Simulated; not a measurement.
**What Sn → Ti does to ZnCu2SnSe4**

The reference is ZnCu₂SnSe₄ (space group I-4, No. 82; a = 5.658 Å, c = 11.318 Å).

Perturbation: Ti takes the place of Sn on all its sites; the structure is relaxed again.

Method: PBEsol (PAW; 420 eV plane waves; scalar-relativistic without spin-orbit coupling), earlier PAW set. Settings: 8×8×8 k-points, 0.05 eV Fermi–Dirac smearing.

| quantity | base | changed | shift |
|---|---|---|---|
| volume per atom | 22.65 Å³ | 21.42 Å³ | -1.23 Å³ |
| lattice parameter a | 5.658 Å | 5.558 Å | -0.100 Å |
| c/a ratio | 2.000 | 1.996 | -0.004 |
| space group | I-4 (No. 82) | I-4 (No. 82) | – |
| shortest interatomic distance | 2.384 Å | 2.383 Å | -0.001 Å |
| band gap | zero | 0.55 eV | – |
| gap character | absent | indirect, X → M | – |
| smallest direct gap | zero | 0.91 eV | – |
| electron mass (principal values) | – | 0.45, 0.98, 0.98 mₑ (at M) | – |

Effective masses come from finite differences of ±0.01 Å⁻¹. No phonon test of stability was made. As relaxed here, TiZnCu2Se4 is a hypothetical phase, not in the database extracts checked. The final runs are not spin-polarised. Gaps under 0.05 eV, about the width of the smearing, are given as zero. The zero or small gap of ZnCu2SnSe4 can change with the level of theory.
